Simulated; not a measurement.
Consider a (001) superlattice of 5 layers of CdO and 13 of ZrC (both in the rock salt type), in-plane lattice that of ZrC; the cell holds Cd5O5Zr13C13.

These are PBE (plane waves to 420 eV, PAW) values and carry that method's errors. No spin–orbit coupling. Its k-point mesh 11×11×1, Fermi–Dirac width 0.05 eV.

Task: Predict its period.

Result: 
```
Item                                                                                    Value
----------------------------------------------------------------------  ---------------------
period                                                                                42.64 Å
in-plane lattice vector                                                               3.330 Å
strain of bulk CdO held on this lattice, in plane and along the normal  -1.23 %, then +1.40 %
```
